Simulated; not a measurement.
A structure of NiGe (0 1 0) on Si0.75Ge0.25, ordered (0 0 1), Sb on 1 of 2 substrate sites at each interface (film strained to the substrate, started from cuts of the bulks and a machine-learned relaxation; slabs Ge5Si15Sb2 and Ni12Ge12, which can lie off the formulas) off equilibrium:

```xyz
46
Lattice="5.5326 0.0000 0.0423 0.0000 5.5328 0.0021 -1.1652 -1.8315 26.8609" Properties=species:S:1:pos:R:3 pbc="T T T"
Ge     0.0671    -0.1188     5.1916
Si     2.8611     2.6321     5.2286
Sb     4.5681     1.0517     1.0335
Si     1.5170     3.7626     0.8546
Ge     2.7142    -0.2661     2.3915
Si     0.2192     2.7229     2.5093
Si     1.5110     1.2772     3.8449
Si     4.2046     3.9946     3.8305
Ge     0.0184    -0.1254    10.7217
Si     2.7506     2.6104    10.7706
Si     4.2220     1.2945     6.6224
Si     1.4449     3.9878     6.5900
Ge     2.8139    -0.1255     7.9846
Si     0.0437     2.6504     7.9649
Si     1.4078     1.2933     9.3448
Si     4.1620     3.9762     9.3906
Si     4.1279     1.2521    12.1558
Si     1.3446     3.9592    12.1297
Ge     2.8966    -0.3576    13.5061
Si    -0.1252     2.6933    13.4922
Sb     1.5077     1.3414    14.9665
Si     4.0276     3.7936    15.1443
Ni     0.1564    -0.4020    18.6646
Ni     0.2694     1.6903    17.0895
Ni     3.1608     2.3441    16.6565
Ni     2.9165    -1.0602    18.6314
Ge     4.6295     2.8921    18.7607
Ge     1.2925     3.8774    16.9708
Ge     4.1291     0.0880    16.8539
Ge     1.9638     1.1733    18.6904
Ni     0.1104    -0.3978    22.2071
Ni     0.2512     1.6228    20.4499
Ni     3.0169     2.3725    20.4823
Ni     2.8467    -1.1582    22.3213
Ge    -0.9034     2.8386    22.2502
Ge     1.2425     3.9070    20.4567
Ge     4.0015     0.0660    20.4968
Ge     1.8885     1.1551    22.2559
Ni    -0.0540    -0.3013    25.8141
Ni     0.2683     1.6475    24.0249
Ni     2.9394     2.3346    24.1217
Ni     2.8115    -1.0767    25.5528
Ge    -0.8766     2.9153    25.7799
Ge     1.1053     3.9050    24.0409
Ge     4.0068     0.1722    23.9604
Ge     1.8527     1.1147    25.9006
```

The numbers are results of PBE (plane waves to 420 eV, PAW), not measurements. No spin–orbit coupling; the runs are not spin-polarised. Its k-point mesh 5×5×1, Fermi–Dirac width 0.05 eV.

Task: What forces act on the atoms (eV/Å, in the order given), and what is the pressure?

Result: 
```json
[
 {"atom": "Ge1", "Fx": "-0.089", "Fy": "-0.001", "Fz": "-0.022"},
 {"atom": "Si2", "Fx": "0.056", "Fy": "-0.062", "Fz": "0.119"},
 {"atom": "Sb3", "Fx": "0.204", "Fy": "-0.059", "Fz": "0.162"},
 {"atom": "Si4", "Fx": "-0.045", "Fy": "0.545", "Fz": "-0.342"},
 {"atom": "Ge5", "Fx": "-0.125", "Fy": "0.016", "Fz": "0.092"},
 {"atom": "Si6", "Fx": "-0.174", "Fy": "0.004", "Fz": "0.113"},
 {"atom": "Si7", "Fx": "-0.038", "Fy": "-0.136", "Fz": "-0.032"},
 {"atom": "Si8", "Fx": "0.153", "Fy": "0.122", "Fz": "0.047"},
 {"atom": "Ge9", "Fx": "0.046", "Fy": "0.044", "Fz": "-0.057"},
 {"atom": "Si10", "Fx": "0.037", "Fy": "0.044", "Fz": "-0.061"},
 {"atom": "Si11", "Fx": "-0.009", "Fy": "-0.082", "Fz": "0.046"},
 {"atom": "Si12", "Fx": "-0.027", "Fy": "0.036", "Fz": "-0.101"},
 {"atom": "Ge13", "Fx": "-0.030", "Fy": "0.008", "Fz": "-0.015"},
 {"atom": "Si14", "Fx": "0.001", "Fy": "0.005", "Fz": "0.052"},
 {"atom": "Si15", "Fx": "-0.036", "Fy": "-0.130", "Fz": "-0.009"},
 {"atom": "Si16", "Fx": "0.025", "Fy": "-0.004", "Fz": "0.118"},
 {"atom": "Si17", "Fx": "0.080", "Fy": "-0.159", "Fz": "0.013"},
 {"atom": "Si18", "Fx": "-0.115", "Fy": "0.114", "Fz": "-0.162"},
 {"atom": "Ge19", "Fx": "-0.164", "Fy": "-0.079", "Fz": "-0.206"},
 {"atom": "Si20", "Fx": "0.204", "Fy": "0.311", "Fz": "-0.115"},
 {"atom": "Sb21", "Fx": "0.139", "Fy": "-0.193", "Fz": "0.094"},
 {"atom": "Si22", "Fx": "0.199", "Fy": "-0.117", "Fz": "-0.066"},
 {"atom": "Ni23", "Fx": "-0.060", "Fy": "-0.065", "Fz": "0.508"},
 {"atom": "Ni24", "Fx": "-0.021", "Fy": "0.074", "Fz": "0.326"},
 {"atom": "Ni25", "Fx": "-0.529", "Fy": "0.000", "Fz": "0.334"},
 {"atom": "Ni26", "Fx": "0.137", "Fy": "-0.107", "Fz": "0.297"},
 {"atom": "Ge27", "Fx": "0.201", "Fy": "-0.082", "Fz": "-0.383"},
 {"atom": "Ge28", "Fx": "-0.342", "Fy": "0.160", "Fz": "-0.134"},
 {"atom": "Ge29", "Fx": "0.394", "Fy": "-0.092", "Fz": "-0.039"},
 {"atom": "Ge30", "Fx": "-0.008", "Fy": "0.100", "Fz": "-0.215"},
 {"atom": "Ni31", "Fx": "0.144", "Fy": "-0.217", "Fz": "-0.008"},
 {"atom": "Ni32", "Fx": "-0.092", "Fy": "0.211", "Fz": "0.128"},
 {"atom": "Ni33", "Fx": "-0.095", "Fy": "-0.148", "Fz": "0.086"},
 {"atom": "Ni34", "Fx": "0.074", "Fy": "0.266", "Fz": "-0.183"},
 {"atom": "Ge35", "Fx": "0.153", "Fy": "-0.074", "Fz": "-0.050"},
 {"atom": "Ge36", "Fx": "-0.005", "Fy": "0.066", "Fz": "-0.116"},
 {"atom": "Ge37", "Fx": "-0.193", "Fy": "0.030", "Fz": "0.047"},
 {"atom": "Ge38", "Fx": "0.131", "Fy": "0.058", "Fz": "-0.026"},
 {"atom": "Ni39", "Fx": "-0.007", "Fy": "-0.391", "Fz": "-0.557"},
 {"atom": "Ni40", "Fx": "-0.189", "Fy": "0.001", "Fz": "-0.321"},
 {"atom": "Ni41", "Fx": "0.018", "Fy": "-0.004", "Fz": "0.210"},
 {"atom": "Ni42", "Fx": "0.092", "Fy": "0.102", "Fz": "-0.096"},
 {"atom": "Ge43", "Fx": "0.049", "Fy": "-0.081", "Fz": "0.224"},
 {"atom": "Ge44", "Fx": "-0.213", "Fy": "0.323", "Fz": "0.118"},
 {"atom": "Ge45", "Fx": "0.064", "Fy": "-0.218", "Fz": "0.070"},
 {"atom": "Ge46", "Fx": "0.005", "Fy": "-0.139", "Fz": "0.110"}
]
```

Pressure: 0.54 GPa.
